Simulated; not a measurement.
**A computed series for SrTe: response to strain**

Base system: SrTe in the rock salt structure (space group Fm-3m, No. 225; a = 6.6067 Å). Axes: x, y, z lie along the cube axes.

Strains are applied to the cell and any free atomic positions relax; under biaxial strain the out-of-plane vector relaxes too; under stress the whole cell relaxes.

Levels (PAW): PBEsol (420 eV, scalar-relativistic without spin-orbit coupling); r2SCAN (500 eV, spin-orbit coupling left out); HSE06 (420 eV, spin-orbit coupling left out).

Band gaps by level, all at the geometries relaxed with PBEsol:

```json
[
 {"case": "base", "PBEsol": "1.57 eV", "r2SCAN": "2.06 eV", "HSE06": "2.37 eV"},
 {"case": "biaxial strain +1.62 %, plane normal [001], relaxed out of plane", "PBEsol": "1.62 eV", "r2SCAN": "2.11 eV", "HSE06": "2.43 eV"},
 {"case": "biaxial strain −3.23 %, plane normal [111], relaxed out of plane", "PBEsol": "1.34 eV", "r2SCAN": "1.82 eV", "HSE06": "2.13 eV"},
 {"case": "biaxial strain +4.22 %, plane normal [111], relaxed out of plane", "PBEsol": "1.42 eV", "r2SCAN": "1.89 eV", "HSE06": "2.21 eV"},
 {"case": "uniaxial strain ε_xx = −0.58 %", "PBEsol": "1.55 eV", "r2SCAN": "2.03 eV", "HSE06": "2.35 eV"},
 {"case": "uniaxial stress, 3 GPa compression along z", "PBEsol": "1.46 eV", "r2SCAN": "1.94 eV", "HSE06": "2.26 eV"},
 {"case": "tensor shear ε_yz = +0.46 %", "PBEsol": "1.55 eV", "r2SCAN": "2.03 eV", "HSE06": "2.35 eV"}
]
```

Single points use the geometry relaxed with PBEsol. The hybrid gap comes from the SCF mesh plus the semilocal run's edge points and a few special points and is an upper bound. With Te present, leaving out spin-orbit coupling can change the band edges. Stability under load was not tested beyond the relaxation.
